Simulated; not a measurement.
Worked sum: formation energy of GaSb (rock salt, Fm-3m) from the elements

This concerns the formation energy of GaSb (rock salt, Fm-3m) from the elements. Reaction: Ga (Cmce) + Sb (R-3m) → GaSb (rock salt). A negative value means that the right-hand side lies lower. The value is per atom of the solid.

GaSb (rock salt, Fm-3m), 2 atoms in the cell; this is a structure built by hand that this text hasn't matched to a measured one. Conventional cell: a = 5.7110 Å, b = 5.7110 Å, c = 5.7110 Å, α = 90.00°, β = 90.00°, γ = 90.00°.

The program with PAW potentials; structures come from PBE+D3(BJ) relaxations, nuclei static, no net charge. The program runs with its default PAW set. Other levels take these structures. The lattices are those relaxed with PBE+D3(BJ), so at other levels the solids can be strained, which adds to the spread. Spin-orbit coupling is left out.

Total energies of the cells in eV, at zero smearing width. They compare only within one column; the weights balance every element.

```json
[
 {"cell": "GaSb (rock salt)", "atoms": "2", "weight": "+4", "r2SCAN+D4": "-10289.59724", "PBEsol": "-10151.22258"},
 {"cell": "Ga (Cmce)", "atoms": "4", "weight": "−1", "r2SCAN+D4": "-15161.69012", "PBEsol": "-14972.80522"},
 {"cell": "Sb (R-3m)", "atoms": "2", "weight": "−2", "r2SCAN+D4": "-12998.57270", "PBEsol": "-12816.17335"}
]
```

r2SCAN+D4: 4 × (-10289.59724) − (-15161.69012) − 2 × (-12998.57270) = 0.447 eV; dividing by 8 atoms gives 0.06 eV/atom.

PBEsol: 4 × (-10151.22258) − (-14972.80522) − 2 × (-12816.17335) = 0.262 eV; dividing by 8 atoms gives 0.03 eV/atom.

What follows from the r2SCAN+D4 value: A formula unit of GaSb has 2 atoms, so it forms with 0.0558 × 2 = 0.112 eV, or 10.8 kJ/mol at 96.485 kJ/mol per eV.
